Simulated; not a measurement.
Consider a (001) superlattice of 6 layers of CaS and 6 of CdSe (both in the rock salt type), in-plane lattice that of BaO; the cell holds Ca6S6Cd6Se6 (CdSe held in this type, which need not be the stable form).

Methods: PBE (plane waves to 420 eV, PAW); HSE06 (plane waves to 420 eV, PAW). Geometries and values that name no level are of the first. Spin–orbit coupling is left out; PBE gaps are too small against experiment. Its k-point mesh 8×8×1, Fermi–Dirac width 0.01 eV. HSE06 ran on meshes of its own (4×4×1); its edges and gaps are taken over the mesh and over extra points off it, mostly where PBE has its edges.

Question: Predict its period and gap.

Answer: 
```
Item                                                                                                                                                                                  Result
-----------------------------------------------------------------------  -------------------------------------------------------------------------------------------------------------------
period                                                                                                                                                                               34.99 Å
in-plane lattice vector                                                                                                                                                              3.941 Å
strain of bulk CaS held on this lattice, in plane and along the normal                                                                                                 -2.42 %, then +0.97 %
strain of bulk CdSe held on this lattice, in plane and along the normal                                                                                                -2.85 %, then +2.31 %
PBE gap of the superlattice over the mesh and listed points off it                                            closed, bands overlapping by 0.2 eV, a closing that PBE's small gaps can cause
band offsets                                                             not given, since the middle of a layer isn't like its bulk (the averaged potential bends, or planes rumple or pair)
HSE06 gap of the superlattice over the mesh and listed points off it                                                                                                                 0.55 eV
```
